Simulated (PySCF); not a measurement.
PySCF 2.14.0, B3LYP/def2-svp, df: Hf(F)3(OH)(HNMe2) (C[NH](C)->[Hf]([OH])([F])([F])[F]), 16 atoms. The geometry is a generated start, not checked to be a minimum at this level.

```
Item                                                 Value
-------------------------  -------------------------------
task                                                energy
method                                               b3lyp
basis                                             def2-svp
two-electron scheme                        density fitting
mol.max_memory                                     3000 MB
mf.max_cycle                                           100
mf.conv_tol                                1e-09 (default)
mf.grids.level                                 3 (default)
effective core potentials  those of the basis set, past Kr
basis functions                                        170
grid points                                         201264
```

```xyz
16

Hf     1.5520    -0.0799    -0.2935
F      3.2982    -0.2540    -0.9671
F      1.9239     1.0981     1.1065
F      0.7884     0.6777    -1.8139
O      1.4375    -1.8985     0.1105
H      2.2993    -2.2792    -0.0910
C     -1.3832    -0.8072    -0.3124
N     -0.5127     0.0443     0.5030
C     -0.9442     1.4449     0.4789
H     -2.4293    -0.7491     0.0119
H     -1.3173    -0.4819    -1.3531
H     -1.0373    -1.8401    -0.2425
H     -0.5333    -0.2908     1.4686
H     -1.9630     1.5627     0.8713
H     -0.9205     1.8037    -0.5541
H     -0.2583     2.0492     1.0767
```

Charge 0 and multiplicity 1 are set for this test and not shown to be the ground state.

With the defaults (mf.DIIS = CDIIS, mf.diis = true, mf.damp = 0, mf.diis_start_cycle = 1, mf.init_guess = minao, newton = off, mf.diis_space = 8, mf.level_shift = 0) it converges in 13 Fock builds. One run each on 2 threads, 1 BLAS thread, with these changes:
- newton = Hessian by the SCF's own integrals
- mf.diis_space = 5
- mf.level_shift = 1 Hartree
- mf.init_guess = 1e
- mf.init_guess = huckel
- mf.DIIS = EDIIS
- mf.damp = 0.3, mf.diis_start_cycle = 4
- mf.init_guess = mod_huckel
- mf.diis = false

Problem. Name the settings that don't reach the solution of the defaults.

Solution. No convergence: mf.DIIS = EDIIS; mf.diis = false (the run ends without SCF convergence in 100 cycles). The rest reach the solution of the defaults.

```json
[
 {"setting": "the defaults", "Fock builds": "13", "end": "same solution"},
 {"setting": "mf.diis_space = 5", "Fock builds": "13", "end": "same solution"},
 {"setting": "mf.damp = 0.3, mf.diis_start_cycle = 4", "Fock builds": "16", "end": "same solution"},
 {"setting": "mf.init_guess = mod_huckel", "Fock builds": "17", "end": "same solution"},
 {"setting": "mf.init_guess = huckel", "Fock builds": "19", "end": "same solution"},
 {"setting": "mf.init_guess = 1e", "Fock builds": "21", "end": "same solution"},
 {"setting": "mf.level_shift = 1 Hartree", "Fock builds": "31", "end": "same solution"},
 {"setting": "newton = Hessian by the SCF's own integrals", "Fock builds": "37", "end": "same solution"},
 {"setting": "mf.DIIS = EDIIS", "Fock builds": "101", "end": "no convergence"},
 {"setting": "mf.diis = false", "Fock builds": "101", "end": "no convergence"}
]
```

Under newton the count holds the products with the orbital Hessian.
